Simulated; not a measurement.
AlP (F-43m), PBEsol, rigid bands: N_v = 9.85e19 cm⁻³ at 300 K and a hole conductivity mass of 0.602 mₑ.

Task: For 1e16 holes per cm³ at 300 K, place the Fermi level, estimate the Seebeck coefficient of a parabolic band with constant τ, and give mobility and conductivity for τ = 20 fs.

Result: The level lies k_BT ln(N_v/p) = 0.238 eV above the valence-band maximum. S ≈ +(k_B/e)[ln(N_v/p) + 5/2] = 1008 μV/K, against 1000 μV/K from the full bands (mean over directions). μ = eτ/m = 58.4 cm²/(V·s) and σ = peμ = 0.0936 S/cm. τ is assumed, not computed.

Band transport and this doping are assumed; polarons and phonon drag are left out. Spin-orbit coupling is left out; where it splits the top of the valence band, N_v and the p-type Seebeck coefficient come out somewhat high without it.
